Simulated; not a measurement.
A structure of diamond-type Si, (110) cell, strained to Si -3.0% (held in plane at the lattice of Si strained by -3 %) off equilibrium:

```xyz
4
Lattice="3.7530 0.0000 0.0000 0.0000 5.3033 0.0000 0.0000 0.0000 3.9503" Properties=species:S:1:pos:R:3 pbc="T T T"
Si     0.0000     0.0000     0.0000
Si     1.8765     1.3258     0.0000
Si     1.8765     2.6517     1.9751
Si     0.0000     3.9775     1.9751
```

The numbers are results of PBE (plane waves to 420 eV, PAW), not measurements. No spin–orbit coupling. Its k-point mesh 8×6×8, Fermi–Dirac width 0.01 eV.

Task: What forces act on the atoms (eV/Å, in the order given), and what is the pressure?

Result: 
| atom | Fx | Fy | Fz |
|---|---|---|---|
| Si1 | 0.000 | -0.563 | 0.000 |
| Si2 | 0.000 | 0.563 | 0.000 |
| Si3 | 0.000 | -0.563 | 0.000 |
| Si4 | 0.000 | 0.563 | 0.000 |

Pressure: 4.12 GPa.
